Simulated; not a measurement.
A structure of germanene on germanene (facing atoms over hollows or bridges; germanene a predicted or substrate-bound sheet, here free) off equilibrium:

```
CELL_PARAMETERS angstrom
      4.02076     0.00000     0.00000
     -2.01038     3.48208     0.00000
      0.00000     0.00000    22.91000
ATOMIC_POSITIONS crystal
  Ge 0.33333 0.66667 0.39284
  Ge 0.66667 0.33333 0.42252
  Ge 0.50000 0.66667 0.57748
  Ge 0.83333 0.33333 0.60716
```

Level of theory: PBE+D3(BJ) (plane waves to 420 eV, PAW). Scalar-relativistic, without spin–orbit coupling. Its k-point mesh 12×12×1, Fermi–Dirac width 0.05 eV. A dipole correction is on.

Q: What forces act on the atoms (eV/Å, in the order given)?

A: 
```
atom      Fx      Fy      Fz
----  ------  ------  ------
Ge1   -0.012  -0.005  -0.052
Ge2   -0.064   0.045   0.204
Ge3    0.064  -0.045  -0.204
Ge4    0.012   0.005   0.052
```
